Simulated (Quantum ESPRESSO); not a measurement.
**One base run on SiC (P6_3mc, 12 atoms in the cell) and variants with one to three settings moved**

```xyz
12
Lattice="3.0766 0.0000 0.0000 -1.5383 2.6644 0.0000 0.0000 0.0000 15.0981" Properties=species:S:1:pos:R:3 pbc="T T T"
Si     0.0000     1.7763    12.5765
Si     1.5383     0.8881     5.0275
Si     1.5383     0.8881    10.0629
Si     0.0000     1.7763     2.5138
Si     0.0000     0.0000     7.5450
Si     0.0000     0.0000    15.0940
C      0.0000     0.0000    13.2013
C      0.0000     0.0000     5.6523
C      0.0000     1.7763    10.6894
C      1.5383     0.8881     3.1404
C      1.5383     0.8881     8.1759
C      0.0000     1.7763     0.6269
```

Base run A: Quantum ESPRESSO 7.5 with PBE, PseudoDojo standard norm-conserving (PBE) pseudopotentials, self-consistent single point.

Its settings: ecutwfc = 85 Ry; occupations = smearing; smearing = fd; degauss = 0.0036749 Ry; potentials = {Si: Si.upf, C: C.upf}; K_POINTS = automatic 6 6 2 0 0 0; conv_thr = 1e-10 Ry; mixing_beta = 0.3.

The starting cell comes from a database of computed structures (which also holds hypothetical and non-ambient phases and stackings), without a prior relaxation at this level. In the base run, with a pressure of about 4 GPa the cell is away from its equilibrium volume at this level.

ΔF is the free energy per atom less that of run A. A dash stands where there is no value to compare (another energy zero or no entropy term, no result, no spin, no clean gap, or a mesh too coarse for one). Total energies depend on the potentials, the functional and any Hubbard or dispersion term, so they are compared only between runs that share all of them.

Runs:
- B: degauss: 0.0036749 Ry → 0.036749 Ry
- C: ecutrho: default → 680 Ry
- D: vdw_corr: default → grimme-d3; dftd3_version: default → 3; dftd3_threebody: default → false [PBE-D3(0)]
- E: K_POINTS: automatic 6 6 2 0 0 0 → automatic 6 6 1 1 1 1
- F: conv_thr: 1e-10 Ry → 7.3e-12 Ry
- G: input_dft: default → vdw-df2 [vdW-DF2]
- H: mixing_beta: 0.3 → 0.2; mixing_mode: default → plain
- I: ecutwfc: 85 Ry → 50 Ry; pseudopotentials: {Si: Si.upf, C: C.upf} → {Si: Si.pbe-n-rrkjus_psl.1.0.0.UPF, C: C.pbe-n-rrkjus_psl.1.0.0.UPF}; ecutrho: default → 400 Ry [PBE, PSlibrary ultrasoft (PBE]
- J: conv_thr: 1e-10 Ry → default

| run | ΔF (meV/atom) | pressure (GPa) | largest force (eV/Å) | gap on the mesh (eV) | k-points |
|---|---|---|---|---|---|
| A | 0.00 | 3.93 | 0.006 | 2.027 | 14 |
| B | -9.1 | 4.05 | 0.050 | – | 14 |
| C | 0.00 | 3.93 | 0.006 | 2.027 | 14 |
| D | – | 1.92 | 0.011 | 2.027 | 14 |
| E | -4.1 | 3.91 | 0.020 | 2.455 | 12 |
| F | 0.00 | 3.93 | 0.006 | 2.027 | 14 |
| G | – | 12.97 | 0.017 | 2.541 | 14 |
| H | 0.00 | 3.93 | 0.006 | 2.027 | 14 |
| I | – | 3.95 | 0.006 | 2.029 | 14 |
| J | 0.00 | 3.94 | 0.006 | 2.028 | 14 |

Run H against A: The free energy is nearly the same (within 1 meV/atom), the pressure stays at 3.93 GPa, the largest force stays at 0.006 eV/Å and the gap on the mesh stays at 2.027 eV.

Run E against A: The free energy drops by 4.1 meV/atom, the pressure moves little (3.93 to 3.91 GPa), the largest force goes from 0.006 to 0.020 eV/Å and the gap on the mesh goes from 2.027 to 2.455 eV.
